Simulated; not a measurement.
H2 on the (0001) surface of alpha quartz (every outer O closed by H; a constructed slab, bottom: O), one in a cell of 22 Å², started at the site 'top O'

Host crystal: alpha quartz, with a band gap (PBE, scalar-relativistic without spin-orbit coupling).

Level of theory: PBE with D3(BJ) dispersion (plane waves to 420 eV, PAW).

Slab: 23 atoms, 9.4 Å thick at the start with caps and adatoms under the adsorbate (thin: gaps and levels are the slab's own); k 5x5x1, smearing 0.01 eV, dipole-corrected; 10 atoms held, the rest relaxed; no symmetry held; no spin, no spin-orbit, no U. At the end no host atom lies within bonding distance. In D3-corrected PBE this state lies 0.04 eV over the lowest of the starts that converged ('top H #2').

| Item | Result |
|---|---|
| adsorption energy against H2(g) | -0.042 eV |
| gap of the slab on its k-mesh | 5.57 eV |
| highest filled level below the top vacuum level | 8.00 eV |
| change of the step from the bottom to the top vacuum level, against the clean slab | 0.051 eV |
| energy released by relaxation | 0.84 eV |
| height of the binding atom over the mean of the host atoms within 0.3 Å of the top one | 2.743 Å |
| nearest host atoms of the binding atom | O at 2.71 Å, H at 2.79 Å, H at 3.45 Å |
| largest move of a host atom | 0.11 Å |
| caution | the clean host was not checked against rearrangement in a larger or rattled cell |
| note | in the relaxation the adsorbate left its starting site by 0.7 Å |
| cost | very roughly 10 core-minutes |

A negative adsorption energy means that the adsorbate is more stable on the surface than in its reference.
